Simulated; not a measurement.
For antifluorite Rb₂S, LDA (plane waves, PAW) gives:

* **lattice constant a**: 7.523 Å
* **bulk modulus B0**: 20.8 GPa
* **cohesive energy**: 3.00 eV/atom
* **band gap at the measured cell**: 1.81 eV

Task: What does r²SCAN (plane waves, PAW) give for the same quantities?

Result: 
- lattice constant a: 7.770 Å (goes up by 3.3 %)
- bulk modulus: 17.5 GPa (drops by 16 %)
- cohesive energy: 2.70 eV/atom (decreases by 0.30 eV/atom)
- band gap at the measured cell: 2.46 eV (increases by 0.65 eV)

Changes are worked out from the printed values.

Unless a cell is named, each level is at its own relaxed cell (LDA 35.48, r²SCAN 39.09 Å³/atom).

Spin–orbit coupling is included only where a level's name says +SOC; with heavier elements it mostly lowers gaps and can invert bands. Density-functional gaps are differences of (generalised) Kohn–Sham levels.

The program's density-functional and Hartree–Fock values are scalar-relativistic unless marked +SOC, with PAW data made under PBE.
